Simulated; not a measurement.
# Band offsets of ZnSe against GaAs

Offsets in eV, ZnSe less GaAs, by the potential line-up in superlattices of n layers of GaAs and m of ZnSe; lattices are PBE's; HSE06 edges stand on the PBE line-up; where a layer carries a field, the mean of both interfaces. Materials are held in the type named, stable or not.

Values marked by level come from PBE (plane waves to 420 eV, PAW); HSE06 (plane waves to 420 eV, PAW). Geometries and values that name no level are of the first. No spin–orbit coupling; PBE gaps are too small against experiment. HSE06 ran on meshes of its own (5×5×4, 5×4×5); its edges and gaps are taken over the mesh and over extra points off it, mostly where PBE has its edges.

```
type and plane          in-plane lattice  n/m        interfaces  ΔEv PBE  ΔEc PBE  ΔEv HSE06  ΔEc HSE06
----------------------  ----------------  ---  ----------------  -------  -------  ---------  ---------
(1) zinc blende (001)               GaAs  6/6  mixed-cation 2x1    -0.97     0.00      -1.22      +0.02
(2) zinc blende (001)               ZnSe  6/6   mixed-anion 2x1    -0.42    +0.55      -0.66      +0.57
(3) zinc blende (001)               ZnSe  6/6  mixed-cation 2x1    -1.00    -0.02      -1.23       0.00
(4) zinc blende (110)          GaAs -1 %  7/7             plain    -0.76    +0.17      -1.00      +0.19
(5) zinc blende (110)          GaAs -2 %  7/7             plain    -0.77    +0.11      -1.00      +0.12
(6) zinc blende (110)               GaAs  4/4             plain    -0.76    +0.22      -1.00      +0.24
(7) zinc blende (110)               GaAs  7/7             plain    -0.74    +0.24      -0.98      +0.26
(8) zinc blende (110)               GaAs  9/9             plain    -0.72    +0.25      -0.97      +0.27
(9) zinc blende (110)            Ge -3 %  7/7             plain    -0.78    +0.07      -1.01      +0.09
(10) zinc blende (110)                Ge  7/7             plain    -0.74    +0.25      -0.97      +0.27
```
